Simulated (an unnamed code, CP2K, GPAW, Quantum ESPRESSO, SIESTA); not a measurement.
**Code comparison for CaZn2P2 (P-3m1, 5 atoms in the cell)**

Self-consistent single point, at a second geometry (lattice scaled by 0.98). First geometry:

```yaml
crystal:
  lattice:
    - [4.01543, 0.00000, 0.00000]
    - [-2.00772, 3.47746, 0.00000]
    - [0.00000, 0.00000, 6.81288]
  atoms:
    - { symbol: Ca, position: [0.00000, 0.00000, 0.00000] }
    - { symbol: Zn, position: [0.33333, 0.66667, 0.63328] }
    - { symbol: Zn, position: [0.66667, 0.33333, 0.36672] }
    - { symbol: P, position: [0.66667, 0.33333, 0.73625] }
    - { symbol: P, position: [0.33333, 0.66667, 0.26375] }
```

Shared settings, as the unnamed code writes them: kpoints.mp_grid.grid = 8 8 4; scf.occupations.method = fermi_dirac; scf.occupations.width = 0.0037 Ry. Potentials and cutoffs stand in the table.

```tsv
code	model	ΔF from the first geometry (meV/atom)	pressure (GPa)	largest force (eV/Å)	gap on the mesh (eV)	cutoff
SIESTA	LDA PW92, numerical atomic orbitals DZP, PseudoDojo LDA standard norm-conserving potentials (rewritten from UPF to PSML)	-0.3	2.92	0.456	1.291	grid 350 Ry
CP2K	LDA (Pade form), GPW, DZVP-MOLOPT-SR-GTH basis, GTH-PADE potentials (GTH_POTENTIALS)	-11.2	0.86	0.203	0.624	grid 600 Ry
Quantum ESPRESSO	LDA (PZ), PSlibrary PAW (LDA) pseudopotentials	-16.6	-0.76	0.166	0.611	50 Ry
unnamed code	LDA (PW92), default PAW files made with PBE	-16.5	-0.01	0.169	0.618	30.9 Ry
GPAW	LDA (Perdew-Wang 92), GPAW PAW datasets LDA (gpaw-data 1.0.1)	-16.0	0.12	0.118	0.629	800 eV
```

For Quantum ESPRESSO (by 0.8 GPa) the energy change implies a higher mean pressure, against the two pressures, than for the other programs: a sign of finite-basis (Pulay) stress.

Size of the force on each atom (eV/Å): Sizes of forces hide their directions.

```tsv
code	Ca1	Zn2	Zn3	P4	P5
SIESTA	0.000	0.456	0.456	0.284	0.284
CP2K	0.000	0.031	0.031	0.203	0.203
Quantum ESPRESSO	0.000	0.031	0.031	0.166	0.166
unnamed code	0.000	0.032	0.032	0.169	0.169
GPAW	0.000	0.020	0.020	0.118	0.118
```

Gaps are read on the mesh.

The spread over the programs that give each value: ΔF from the first geometry within 16.3 meV/atom; pressure within 3.68 GPa; largest force within 0.338 eV/Å; gap on the mesh within 0.680 eV.

SIESTA and CP2K use small atom-centred bases, whose incompleteness enters pressures, forces and empty levels differently from a plane-wave cutoff. The unnamed code's pressure is given at a fixed set of plane waves, as the other plane-wave codes print theirs; with its correction for the finite basis it is 0.04 GPa. The same LDA comes in different parametrisations, which differ slightly. In the pressure, SIESTA (by 2.93) lies more than 1 GPa from the median of the plane-wave programs. In the gap, SIESTA (by 0.673) lies more than 0.12 eV from the median of the plane-wave programs. In the force vectors, SIESTA (by 0.487) lies more than 0.08 eV/Å from the median of the plane-wave programs.

The starting cell comes from a database of computed structures (which also holds hypothetical and non-ambient phases and stackings), without a prior relaxation at this level. For this run, on top of that: lattice scaled by 0.98.

Left out of this page: FLEUR (with a known weakness of the program).

Keys are those of the unnamed code.
